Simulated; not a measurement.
```
CELL_PARAMETERS angstrom
      5.21035     0.00116    -0.13146
      0.00090     5.16089     0.08144
     -0.71623    -0.84142    28.31591
ATOMIC_POSITIONS crystal
  Hf 0.41370 0.14289 0.11970
  Hf 0.45032 0.64322 0.05444
  Hf 0.91286 0.72463 0.13656
  Hf 0.02377 0.25158 0.21323
  O  0.14207 0.39075 0.14673
  O  0.79692 0.57600 0.20254
  O  0.64712 0.45656 0.10823
  O  0.30558 0.28091 0.04660
  O  0.70630 0.03333 0.17269
  O  0.22410 0.93702 0.18010
  O  0.18769 0.82901 0.08858
  O  0.68880 0.91851 0.08291
  Hf 0.46493 0.34504 0.30731
  Hf 0.52717 0.81830 0.22984
  Hf 0.96805 0.91265 0.32272
  Hf 0.07539 0.44067 0.40059
  O  0.19469 0.58565 0.33545
  O  0.84700 0.76422 0.38886
  O  0.68264 0.67197 0.29610
  O  0.31030 0.48892 0.24160
  O  0.76587 0.22111 0.35808
  O  0.28121 0.13054 0.36683
  O  0.24180 0.03511 0.27340
  O  0.75336 0.12691 0.26492
  Hf 0.51461 0.53468 0.49451
  Hf 0.58171 0.00546 0.41642
  Hf 0.01803 0.10898 0.50970
  Hf 0.09319 0.62589 0.57875
  O  0.27965 0.80496 0.52633
  O  0.89438 0.95429 0.57491
  O  0.74841 0.85322 0.48175
  O  0.35441 0.68623 0.43019
  O  0.81343 0.41494 0.54370
  O  0.32034 0.32791 0.55224
  O  0.29067 0.22830 0.45979
  O  0.79988 0.31598 0.45140
  La 0.20379 0.16269 0.76440
  La 0.69964 0.66403 0.76271
  La 0.60837 0.16870 0.61859
  La 0.17546 0.65729 0.69550
  La 0.27188 0.17303 0.96784
  La 0.76316 0.67499 0.94261
  La 0.73424 0.16778 0.85792
  La 0.22313 0.66521 0.86196
```

The first 36 atoms are the substrate (HfO2-m), the rest the film (La).

All values below come from PBE (plane waves to 420 eV, PAW). No spin–orbit coupling; the runs are not spin-polarised; PBE gaps are too small against experiment. Its k-point mesh 5×5×1, Fermi–Dirac width 0.05 eV.

**Question.** Describe the bonding at the interfaces and give the barriers.

**Answer.** A periodic stack without vacuum, fcc La (0 0 1) on monoclinic HfO2 (0 0 1) (film strained to the substrate, faces as cut): substrate slab Hf12O24, film La8, surface cells [[0, 1], [-1, 0]] and [[0, -1], [2, 1]], film strained by -2.3 and -1.4 %, faces Hf/Hf and La/La as cut (like faces can put a slab off its formula).
| Item | Value |
|---|---|
| interface area | 26.9 Å² |
| period | 28.30 Å |
| gaps between the outermost planes at the two interfaces | 1.13 and 2.23 Å |
| Hf–La contacts across the interfaces within 1.22 times the sum of covalent radii | 12, mean 3.84 Å |
| La–O contacts across the interfaces within 1.22 times the sum of covalent radii | 4, mean 2.45 Å |
| hole barrier (PBE, at the middle of a substrate layer that carries a field) | 2.96 eV |
| electron barrier (PBE, at the middle of a substrate layer that carries a field) | 1.08 eV |
| slope of the mean potential energy in the substrate | -4.8 MV/cm × e |
